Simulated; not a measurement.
# K3Sb: response to strain

The reference is K₃Sb (space group P6_3/mmc, No. 194; a = 6.015 Å, c = 10.677 Å). Axes: x lies along a and z along c of the hexagonal cell.

Strains are applied to the cell and any free atomic positions relax.

Computed with DFT with PBEsol, PAW potentials and a 420 eV plane-wave cutoff, no spin-orbit coupling.

Notes on the quantities. energy relative to the base: free energy F.

```csv
uniaxial strain ε_zz (%),energy relative to the base (meV/atom)
-3,3.7
-2.25,2.0
-1.5,?
-0.75,0.2
0,0.0
```

Question: Fit ΔE = Aε² + Bε³ (ε in %) to the rows shown and predict the withheld row.

Answer: Least squares on the printed values gives A = 0.346 and B = -0.022 meV/atom (largest residual 0.0 meV/atom); this predicts 0.9 meV/atom, and the run gives 0.9 meV/atom, in agreement.

Whether these cells are dynamically stable was not tested.
